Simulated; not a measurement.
Start from Ga₂O₃ (space group R-3m, No. 166; a = 2.9881 Å, c = 22.8522 Å (hexagonal axes); a hypothetical phase, not in the database extracts checked).

Levels (PAW): PBEsol (420 eV, scalar-relativistic without spin-orbit coupling); r2SCAN (500 eV, no spin-orbit coupling); HSE06 (420 eV, scalar-relativistic without spin-orbit coupling).

At the geometry relaxed with PBEsol, these levels gave the following band gaps, from smallest to largest: (a) 2.85 eV, (b) 3.51 eV, (c) 4.56 eV.

Problem. Match each gap to its level.

Solution. (a) PBEsol; (b) r2SCAN; (c) HSE06.

Single points use the geometry relaxed with PBEsol. HSE06 was sampled on its mesh, a few special points and the semilocal edge points, so its gap is an upper bound. Whether these cells are dynamically stable was not tested.
